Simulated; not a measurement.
Subject: the surface energy of the Ru(1 0 -1 0) slab, the mean of its two faces. Reaction: 10 Ru (hcp) → cell A.

Cell A: a slab of Ru (hcp, P6₃/mmc) cut along (1 0 -1 0), 10 atoms, rectangular cell of 2.72 × 4.29 Å (11.7 Å²), symmetry Pmmn, 10.0 Å thick under 16 Å of vacuum, in-plane vectors held at the crystal's; planes from bottom to top: Ru × 10; all atoms within 0.5 Å of the crystal's sites, so no reconstruction; spin state with PBE: run without spin, k-point mesh 17×11×1.
```xyz
10
Lattice="2.7219 0.0000 0.0000 0.0000 4.2939 0.0000 0.0000 0.0000 26.2148" Properties=species:S:1:pos:R:3 pbc="T T T"
Ru     0.0000     1.0735     8.1127
Ru     1.3610     3.2204     8.7947
Ru     1.3610     1.0735    10.3526
Ru     0.0000     3.2204    11.1263
Ru     2.7219     1.0735    12.7225
Ru     1.3610     3.2204    13.4923
Ru     1.3610     1.0735    15.0885
Ru     2.7219     3.2204    15.8622
Ru     2.7219     1.0735    17.4201
Ru     1.3610     3.2204    18.1021
```

Reference: Ru (hcp, P6₃/mmc), 2 atoms in the cell, a perfect crystal on lattice vectors that match the other cells'; spin state with PBE: run without spin, k-point mesh 17×11×19 on the run's own vectors.

Computed with an electronic-structure code (plane waves, PAW), the program's default PAW set, cutoff 500 eV. The structures are at rest with PBE, within the held lattices; other levels are single points on them. Neutral cells; Fermi-Dirac smearing of at most 0.10 eV in the solids, energies taken to zero width. The lattices are those relaxed with PBE, so at other levels the solids can be strained. A dispersion term (D3(BJ), or D4 for r2SCAN) was computed beside these levels and is taken off wherever the name lacks it. No zero-point or thermal terms. The structures are the rest points that the relaxations reached, not proven lowest. Values are for these cell sizes.

**Question.** What value does r2SCAN give?

**Answer.** 3.18 J/m², for 10 Ru (hcp) → cell A.

The program is a code for electronic structure.
